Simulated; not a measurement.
## Ti under load (space group P6/mmm): band-structure transport figures

Data:

```xyz
3
Lattice="4.3545 0.0000 0.0000 -2.1772 3.7711 0.0000 0.0000 0.0000 2.7109" Properties=species:S:1:pos:R:3 pbc="T T T"
Ti     0.0000     0.0000     0.0000
Ti     0.0000     2.5141     1.3554
Ti     2.1772     1.2570     1.3554
```

Method: PBEsol, rigid bands (plane waves, PAW, scalar-relativistic). Condition of this run: hydrostatic pressure 15 GPa (the target of the relaxation). How the cell was made: cell and atoms relaxed with PBEsol, then loaded as said.

* **density of states at the Fermi level**: 2.65 states/(eV·cell), both spins
* **bare Sommerfeld coefficient**: 2.1 mJ/(mol of atoms·K²)
* **Drude plasma energy**: 3.9 (x), 3.9 (y), 4.0 (z) eV
* **root-mean-square Fermi velocity**: 3.2e5 m/s
* **resistivity times τ**: 32 (x), 32 (y), 30 (z) ×10⁻²² Ω·m·s

A metal at this level (no band gap); rigid bands, thermally averaged at 300 K, both spins. Spin-orbit coupling is left out. τ is one relaxation time for all states.

Ti under load (space group P6/mmm) is not the form stable at room temperature and pressure; it is a metastable, high-pressure, high- or low-temperature or hypothetical form.
